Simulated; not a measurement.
Start from MgTe in the wurtzite structure (space group P6_3mc, No. 186; a = 4.5763 Å, c = 7.4567 Å).

Computed with r2SCAN (PAW; 500 eV plane waves; no SOC).

Carriers are added at fixed cell with a uniform background; the Fermi–Dirac width is that of 300 K.

One change was made to it. Results:

| quantity | base | after |
|---|---|---|
| gap between the host's bands | 3.16 eV | 3.05 eV |
| Fermi level relative to the doped band's edge (positive inside the band; to 0.05 eV) | – | +0.85 eV |
| gap character | direct at Γ | direct at Γ |

Question: Which of these changes matches the shifts?
(A) electrons 1.0×10^21 cm⁻³
(B) holes 3.0×10^21 cm⁻³
(C) electrons 3.0×10^21 cm⁻³
(D) holes 1.0×10^21 cm⁻³
(E) electrons 5.0×10^21 cm⁻³

Answer: E, electrons 5.0×10^21 cm⁻³. For comparison, the gap between the host's bands in the other runs: electrons 1.0×10^21 cm⁻³ gives 3.14 eV; holes 3.0×10^21 cm⁻³ gives 3.28 eV; electrons 3.0×10^21 cm⁻³ gives 3.09 eV; holes 1.0×10^21 cm⁻³ gives 3.20 eV.

Carriers are added with a uniform compensating background; total energy and stress of such cells depend on the potential's zero and are not compared; many-body gap narrowing is missing at this level. Spin-orbit coupling, missing from the scalar runs, can matter with Te. Whether these cells are dynamically stable was not tested.
